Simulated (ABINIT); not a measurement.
## σyy against uniaxial strain in rock-salt MgSe (space group 225): C12 (ABINIT, PBE)

```yaml
crystal:
  lattice:
    - [0.00000, 2.75492, 2.75492]
    - [2.71360, 0.00000, 2.75492]
    - [2.71360, 2.75492, 0.00000]
  atoms:
    - { symbol: Mg, position: [0.00000, 0.00000, 0.00000] }
    - { symbol: Se, position: [0.50000, 0.50000, 0.50000] }
```

Method of the run: PBE, norm-conserving pseudopotentials (PseudoDojo nc-sr-05 PBE standard) (plane waves; ABINIT 10.0.3). Settings: pseudos = [Mg.upf, Se.upf]; ecut = 56 Ha; ixc = 11; occopt = 3; tsmear = 0.00036749 Ha; ngkpt = 12 12 12; nshiftk = 1; shiftk = 0 0 0; potentials = PseudoDojo nc-sr-05 PBE standard; nband = 18; kptopt = 1; nstep = 80; tolvrs = 1e-12. The cell above is the first row's. The rows stretch one cube axis (x) by the strain ε and hold the other two. Stress is positive in tension. In all rows fractional positions and the k mesh are held.

```csv
ε (%),σyy (GPa)
-1.5,-0.516
-1.0,-0.338
-0.5,-0.163
0.0,0.008
0.5,0.175
1.0,0.338
1.5,0.497
2.0,?
```

Fit σyy of the 7 rows that show it with a parabola. Least squares gives σyy = 0.0079 + 0.33779·ε - 0.00776·ε². Residuals (row less fit): 0.0002, -0.0004, -0.0001, 0.0001, 0.0001, 0.0001, -0.0001; standard error 0.0002 (degrees of freedom: 4). The slope at ε = 0, 0.33779 GPa per cent, gives C12 ≈ 100 × 0.33779 = 34 GPa, for the static lattice.

**Question.** What does the fit predict for σyy at ε = 2.0, and how far is the calculated value from it?

**Answer.** σyy = 0.0079 + 0.33779 × 2.0 - 0.00776 × 2.0² = 0.6524 GPa. The calculation gives 0.653 GPa, 0.0006 GPa above the prediction (0.1 % of the range of σyy in the table). The row lies outside the fitted rows, so this is an extrapolation.

Carrying the step between the two nearest rows on in a straight line would have given 0.656, off by 0.003; series whose last step already gives the withheld value aren't shown. The reference cell has the volume at which an earlier scan in this program and functional put its minimum by a fit. This is one of several polymorphs. The runs keep the symmetry of the cell, so they don't test it for distortions. The unstrained cell stands at a pressure of -0.01 GPa, and the constants belong to that pressure. By symmetry this strain leaves no force on the atoms; the largest in the rows is 0.000 eV/Å. Cutoffs and mesh are single choices, not tested for convergence of this quantity. Series with a scatter that would blur these digits, or in which a gap closes, are not shown. Strain series were run only where this level's volume lies within 10 % of a first guess from the measured size.
